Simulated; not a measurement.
Take W2C (space group P-3m1, No. 164; a = 3.042 Å, c = 4.647 Å) as the base. Axes: x lies along a and z along c of the hexagonal cell.

Method: r2SCAN+rVV10 (PAW; 500 eV plane waves; no spin-orbit coupling).

Base values:

```
Item                Value
---------------  --------
Pressure          0.0 GPa
Band gap             zero
Volume per atom  12.41 Å³
```

Modification: biaxial strain +3.75 %, plane normal [001], relaxed out of plane (Cartesian); in-plane vectors clamped, the third vector and the atoms free.

Question: What does the calculation give for the pressure, band gap and volume per atom after the change?

Answer: The pressure (mean of the normal stresses, compression positive) goes from zero to -11.4 GPa; the band gap remains zero; the volume per atom increases by 0.54 Å³ (12.41 Å³ → 12.95 Å³).

Whether these cells are dynamically stable was not tested. The final runs are not spin-polarised.
